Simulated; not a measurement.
Native point defects in TiAl (P4/mmm), Al-rich limit (Δμ(Al) = -0.48 eV, Δμ(Ti) = -0.33 eV), neutral cells.

The numbers are results of PBE, PAW (plane waves to 420 eV), not measurements. Set-up: 36-site cell; 4×4×5 shifted k-points; no Hubbard U; energies good to tenths of an eV; the relaxation kept the symmetry of the starting site.

```tsv
defect	charge	E_f (eV)
Al vacancy	0	2.17
Ti interstitial	0	4.88
Al interstitial	0	4.17
Ti vacancy	0	1.58
Ti on the Al site	0	0.69
Al on the Ti site	0	0.30
```

In order: Al on the Ti site: 0.30 eV; Ti on the Al site: 0.69 eV; Ti vacancy: 1.58 eV; Al vacancy: 2.17 eV; Al interstitial: 4.17 eV; Ti interstitial: 4.88 eV. Not listed: defects that were not run. The cheapest of those listed is Al on the Ti site.
